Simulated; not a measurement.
Input:

```xyz
5
Lattice="3.8525 0.0000 0.0000 0.0000 3.8525 0.0000 0.0000 0.0000 3.8525" Properties=species:S:1:pos:R:3 pbc="T T T"
Sr     0.0000     0.0000     0.0000
Ti     1.9263     1.9263     1.9263
O      0.0000     1.9263     1.9263
O      1.9263     1.9263     0.0000
O      1.9263     0.0000     1.9263
```

No spin polarisation.

Calculations: PBEsol, no spin-orbit coupling. Γ-centred 9×9×9 mesh, Fermi–Dirac width 0.05 eV.

Task: What smallest direct gap does the calculation give?

Result: 2.22 eV.

The cells carry an imposed strain or load. Stability against distortions was not tested. The final runs are not spin-polarised. The cell was made from SrTiO3 in the cubic perovskite structure (space group Pm-3m, No. 221) by this change: isotropic strain −0.99 %. Many cubic perovskites are stable only at high temperature; tilts and polar distortions were not tested.
